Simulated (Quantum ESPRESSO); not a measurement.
Worked example: self-consistent single point of Y2Si4Mo3 (P2_1/c, 18 atoms in the cell) in Quantum ESPRESSO.

Method of the run: PBEsol, PseudoDojo fully relativistic norm-conserving (PBESOL) pseudopotentials (plane waves; Quantum ESPRESSO).

```
CELL_PARAMETERS angstrom
      6.84721     0.00000     0.00000
      0.00000     6.91449     0.00000
     -2.17516     0.00000     6.37653
ATOMIC_POSITIONS crystal
  Y  0.19114 0.82998 0.06262
  Y  0.80886 0.17002 0.93738
  Y  0.80886 0.32998 0.43738
  Y  0.19114 0.67002 0.56262
  Si 0.09069 0.45444 0.86921
  Si 0.90931 0.54556 0.13079
  Si 0.90931 0.95444 0.63079
  Si 0.09069 0.04556 0.36921
  Si 0.50574 0.63123 0.37293
  Si 0.49426 0.36877 0.62707
  Si 0.49426 0.13123 0.12707
  Si 0.50574 0.86877 0.87293
  Mo 0.25029 0.16205 0.74851
  Mo 0.74971 0.83795 0.25149
  Mo 0.74971 0.66205 0.75149
  Mo 0.25029 0.33795 0.24851
  Mo 0.50000 0.50000 0.00000
  Mo 0.50000 0.00000 0.50000
```

Reference input (self-consistent single point, DFT, PBEsol, plane waves, GBRV 1.5 ultrasoft (PBESOL) pseudopotentials): ecutwfc = 40 Ry; ecutrho = 320 Ry; occupations = smearing; smearing = marzari-vanderbilt; degauss = 0.0099958 Ry; potentials = {Y: y_pbesol_v1.4.uspp.F.UPF, Si: si_pbesol_v1.uspp.F.UPF, Mo: mo_pbesol_v1.uspp.F.UPF}; K_POINTS = automatic 4 4 4 1 1 1; conv_thr = 1e-10 Ry; mixing_beta = 0.4. This run's input differs from it in these lines:

```diff
@@ -11,4 +11,3 @@
    ntyp = 3
-   ecutwfc = 40
-   ecutrho = 320
+   ecutwfc = 80
    occupations = 'smearing'
@@ -22,5 +21,5 @@
 ATOMIC_SPECIES
-Y     88.9058  y_pbesol_v1.4.uspp.F.UPF
-Si    28.0850  si_pbesol_v1.uspp.F.UPF
-Mo    95.9500  mo_pbesol_v1.uspp.F.UPF
+Y     88.9058  Y.upf
+Si    28.0850  Si.upf
+Mo    95.9500  Mo.upf
 ATOMIC_POSITIONS {crystal}
```

Output (repeated stretches shortened):

```
     Self-consistent Calculation

     iteration #  1     ecut=    80.00 Ry     beta= 0.40

     total energy              =   -1237.03338992 Ry
     estimated scf accuracy    <       3.10336678 Ry

     iteration #  2     ecut=    80.00 Ry     beta= 0.40

     total energy              =   -1237.34939313 Ry
     estimated scf accuracy    <       6.14333053 Ry

     iteration #  3     ecut=    80.00 Ry     beta= 0.40

     total energy              =   -1238.10274394 Ry
     estimated scf accuracy    <       0.48892389 Ry

   [... 10 blocks of this kind left out ...]

     iteration # 14     ecut=    80.00 Ry     beta= 0.40

     total energy              =   -1238.18959148 Ry
     estimated scf accuracy    <          6.6E-10 Ry

     iteration # 15     ecut=    80.00 Ry     beta= 0.40
     End of self-consistent calculation

     the Fermi energy is    14.6456 ev

!    total energy              =   -1238.18959148 Ry
     estimated scf accuracy    <          6.3E-11 Ry
     smearing contrib. (-TS)   =       0.00044600 Ry
     internal energy E=F+TS    =   -1238.19003747 Ry

     convergence has been achieved in  15 iterations

     Forces acting on atoms (cartesian axes, Ry/au):

     atom    1 type  1   force =     0.00001401   -0.00037619    0.00002830
     atom    2 type  1   force =    -0.00001401    0.00037619   -0.00002830
     atom    3 type  1   force =    -0.00001401   -0.00037619   -0.00002830
     atom    4 type  1   force =     0.00001401    0.00037619    0.00002830
     atom    5 type  2   force =     0.00076019    0.00116190   -0.00231947
   [... lines left out ...]

     Total force =     0.010168     Total SCF correction =     0.000021

          total   stress  (Ry/bohr**3)                   (kbar)     P=      -33.20
  -0.00022915   0.00000000  -0.00000911          -33.71        0.00       -1.34
   0.00000000  -0.00023153   0.00000000            0.00      -34.06        0.00
  -0.00000911   0.00000000  -0.00021640           -1.34        0.00      -31.83

   JOB DONE.
```

The run converged in 15 iterations. Against the reference run the pressure goes from -3.60 to -3.32 GPa and the largest force goes from 0.107 to 0.102 eV/Å.

The starting cell comes from a database of computed structures (which also holds hypothetical and non-ambient phases and stackings), without a prior relaxation at this level. Spin polarisation is off, and so is spin–orbit coupling, although the pseudopotentials are fully relativistic. With a pressure of about -3 GPa the cell is away from its equilibrium volume at this level.

Cost on one core of a shared machine: roughly 20 min.
